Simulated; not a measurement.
Start from ZnSiP2 in the chalcopyrite structure (space group I-42d, No. 122).

```xyz
8
Lattice="-2.6532 2.6532 5.1899 2.6532 -2.6532 5.1899 2.6532 2.6532 -5.1899" Properties=species:S:1:pos:R:3 pbc="T T T"
Zn     0.0000     0.0000     0.0000
Zn     0.0000     2.6532     2.5949
Si     0.0000     0.0000     5.1899
Si     2.6532     0.0000     2.5949
P      1.2580     1.3266     6.4874
P      1.3266    -1.2580     3.8924
P      1.3952     1.3266     1.2975
P      1.3266     3.9112    -1.2975
```

Cartesian axes are those of the cell as printed.

Calculations: DFT with LDA, PAW potentials and a 420 eV plane-wave cutoff, without spin-orbit coupling.

It is then changed as follows: uniaxial strain ε_xx = +3.00 %, all other strain components held at zero, atoms relaxed at fixed cell.

Problem. Predict the stress tensor and what it implies for the stiffness.

Solution. Stress of the strained cell less that of the base (GPa, compression positive):
```
  -4.39    0.00    0.00
   0.00   -1.83    0.00
   0.00    0.00   -1.94
```

Then −Δσ_ii/ε with ε = 0.0300 gives secant stiffness values (nonlinear terms included at this strain): C11 ≈ 146 GPa, C12 ≈ 61 GPa and C13 ≈ 65 GPa.

As a check, the harmonic strain energy −½ V₀ Δσ:ε is 7.5 meV/atom; the computed energy rise is 7.6 meV/atom.

No phonon test of stability was made.
